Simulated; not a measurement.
## Input and output of a self-consistent single point for InP (R3m, 2 atoms in the cell) (unnamed code)

Level of theory: LDA (PW92), default PAW files made with PBE (plane waves; the unnamed code).

Input:

Unnamed-code input:
```yaml
# InP
crystal:
  lattice:
    - [0.000000, 2.926195, 2.926195]
    - [2.926195, 0.000000, 2.926195]
    - [2.926195, 2.926195, 0.000000]
  atoms:
    - { symbol: In, position: [0.004933, 0.004933, 0.004933] }
    - { symbol: P, position: [0.250000, 0.250000, 0.250000] }
basis:
  ecutwfc: 420.0
kpoints:
  mp_grid:
    grid: [7, 7, 7]
hamiltonian:
  xc: lda
  pseudopotentials:
    kind: paw
scf:
  occupations:
    method: fermi_dirac
    width: 0.02
output:
  forces: true
  eigenvalues: true
  stress: true
```

Output (repeated stretches shortened):

```
WARN dft: RAYON_NUM_THREADS=1 ignored (pool sized by the plan → 1); use --threads N
Pseudopotentials: kind: paw
Pseudopotential: In, paw, valence charge 13
Pseudopotential: P, paw, valence charge 5
Crystal: 2 atoms, lattice volume = 50.112 Å³
Basis set: ecut = 420 eV, 941 PW (Γ)
Bands: 13, of which v1, the nominal top of the filled ones, is band 9 counted from 1 (8 counted from 0)
Symmetry: 6 space group operations
Space group: R3m (ITA 160), of the structure as read, at distance tolerance 3.7e-5 Å
k-points: 44 of 343 (time reversal used)
PAW frozen core: In, regenerated for the run's functional, and the local potential with it
PAW frozen core: P, regenerated for the run's functional, and the local potential with it
Initial density: superposition of atomic densities (neutral atoms: chi_scale 0, normalization atom), corrected by the library's trained network
Initial wavefunctions: pseudopotential atomic-orbital guess
Eigensolver: davidson
Functional: x = slater, c = lda
SCF iter   1: F=—  HF=-6183.547031 eV  |F-HF|=—  |Δ(HF+E_count)|=         —  Δρ=8.09e-3  dr2=3.44e-2  ethr=1.77e-3  ⟨swp⟩=6.4  Hψ=3928  notcnv=0
all-band conjugate gradients solve this SCF's bands
preconditioner: auto → none
SCF iter   2: F=—  HF=-6183.535177 eV  |F-HF|=—  |Δ(HF+E_count)|=   1.19e-2  Δρ=2.70e-3  dr2=2.06e-3  ethr=1.91e-4  ⟨swp⟩=3.4  Hψ=1370  notcnv=0
SCF iter   3: F=—  HF=-6183.534661 eV  |F-HF|=—  |Δ(HF+E_count)|=   5.16e-4  Δρ=8.35e-4  dr2=3.63e-4  ethr=1.14e-5  ⟨swp⟩=2.1  Hψ=1132  notcnv=0
SCF iter   4: F=—  HF=-6183.534571 eV  |F-HF|=—  |Δ(HF+E_count)|=   8.98e-5  Δρ=2.76e-4  dr2=2.34e-5  ethr=2.02e-6  ⟨swp⟩=2.9  Hψ=964  notcnv=0
SCF iter   5: F=—  HF=-6183.534569 eV  |F-HF|=—  |Δ(HF+E_count)|=   2.04e-6  Δρ=2.10e-5  dr2=2.09e-7  ethr=1.30e-7  ⟨swp⟩=2.3  Hψ=777  notcnv=0
SCF iter   6: F=-6183.534569 eV  HF=-6183.534569 eV  |F-HF|=3.44e-9  |Δ(HF+E_count)|=   7.58e-9  Δρ=3.45e-6  dr2=5.53e-9  ethr=5.56e-10  ⟨swp⟩=7.0  Hψ=2991  notcnv=0
SCF 1 converged in 6 iterations: F = -6183.534569 eV  dr2 = 5.53e-9
SCF converged after 6 iterations
Free energy (F): -6183.534569 eV
Harris-Foulkes:  -6183.534569 eV  (|F-HF|=3.44e-9)
Internal energy: -6183.534569 eV  (E = F + TS)
E sigma→0 (E₀):  -6183.534569 eV
Entropy (-TS):   -0.000000 eV (-0.000 meV/atom)
Fermi energy:    7.088299 eV
--- Per-component energies (eV) ---
  E_band       = -56.157308
  E_kinetic    = 314.541441
  E_local      = -1400.314012  (includes V_loc(G=0)·N_el)
  E_nonlocal   = 405.717255
  E_hartree    = 549.272735
  E_xc         = -274.393902
  E_vxc        = -161.622269  (∫ρ·V_xc dr)
  E_paw        = -4556.359585  (= ΣΔE_a)
  E_vpaw       = -313.023664  (= ΣTr[D̂ρ^β])
  E_aug_tail   = 0.000029  (compensation charges beyond the density's cutoff)
  E_ewald      = -1222.400417
  E_core_change = 0.401888  (= ΣΔE_core)
  E_smearing   = -0.000000  (= −TS)
  E_closure    = -0.000000  (closes the sum)
  Σ components = -6183.534569   (vs F -6183.534569, Δ=0.00e0)
--- Forces (eV/Å), atoms counted from 1 ---
  atom   1  In    -0.25234619    -0.25234619    -0.25234619
  atom   2  P      0.25234436     0.25234436     0.25234436
  max |Σ_I F_I| component: 1.84e-6 eV/Å
--- Stress (GPa, compression-positive) ---
       -0.852470       0.780375       0.780375
        0.780375      -0.852470       0.780375
        0.780375       0.780375      -0.852470
  P = ⅓ Tr σ = -0.8525 GPa (-8.525 kbar)
  The stress holds the Pulay correction. Without it, at fixed plane waves, as pw.x and ABINIT print it: P = -0.8888 GPa
--- Band table (eV; the first three rows and the last of 44) ---
  k-point 0: bands = ["-7.4118", "-7.3827", "-7.3827", "-7.2333", "-7.2333", "-4.7863", "6.6849", "6.8560", "6.8560", "7.3067", "10.7223", "10.7223", "10.8366"]
  k-point 1: bands = ["-7.4198", "-7.3895", "-7.3741", "-7.2333", "-7.2327", "-4.5518", "4.9397", "6.4640", "6.6235", "8.3672", "10.9678", "11.0423", "11.2039"]
  k-point 2: bands = ["-7.4682", "-7.3736", "-7.3583", "-7.2300", "-7.2272", "-3.9141", "2.7945", "6.0282", "6.2084", "8.3332", "11.3926", "11.6399", "12.3822"]
  k-point 43: bands = ["-7.5286", "-7.3368", "-7.3261", "-7.2303", "-7.2239", "-2.8426", "0.9145", "4.6869", "5.5951", "9.1923", "11.1645", "12.0918", "13.8567"]
```

The run converged in 6 iterations.

The starting cell has typed, rounded lattice constants, without a prior relaxation at this level. Its lattice was rescaled by up to half a per cent. One atom was moved a little off its site on purpose. The unnamed code's pressure includes its estimate of the finite-basis (Pulay) stress.
